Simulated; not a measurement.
```cif
data_NaNbO3
_chemical_formula_sum 'Na1 Nb1 O3'
_space_group_name_H-M_alt 'P 1'
_space_group_IT_number 1
_cell_length_a 3.97619
_cell_length_b 3.97619
_cell_length_c 3.97619
_cell_angle_alpha 90.000
_cell_angle_beta 90.000
_cell_angle_gamma 90.000
loop_
_space_group_symop_operation_xyz
  'x, y, z'
loop_
_atom_site_label
_atom_site_type_symbol
_atom_site_fract_x
_atom_site_fract_y
_atom_site_fract_z
_atom_site_occupancy
Na1 Na 0.00000 0.00000 0.00000 1
Nb1 Nb 0.50000 0.50000 0.50000 1
O1 O 0.00000 0.50000 0.50000 1
O2 O 0.50000 0.50000 0.00000 1
O3 O 0.50000 0.00000 0.50000 1
```

The cell was generated from a structure type, relaxed within its symmetry, and need not be the phase found at ambient conditions. The cell is fixed at its relaxed static size. Melting and transitions to other phases are not modelled. No magnetic order is allowed for.

**Question.** Is this phase dynamically stable in the harmonic approximation, and at 300, 1000 K by the stochastic self-consistent harmonic approximation in a 2×2×2 supercell, PBE? Give the softest mode in each case.

**Answer.** Harmonic: softest mode 204i cm⁻¹ at q = (0.00, 0.00, 0.00), so unstable at the wave vectors of the supercell. 300 K: locally stable, softest second derivative of the free energy 25 cm⁻¹ (error 3) at q = (0.00, 0.50, 0.50), at 0.1 GPa in this cell. 1000 K: locally stable, softest second derivative of the free energy 61 cm⁻¹ (error 3) at q = (0.00, 0.50, 0.50), at 2.0 GPa in this cell. A stable verdict is local, and a supercell this small can stiffen soft modes, so the symmetric phase can look stable where the real crystal is distorted. The verdict is statistical, holds for these wave vectors and this fixed cell alone, and errs towards stability where frames are few. Wave vectors are fractions of the primitive cell's reciprocal vectors.
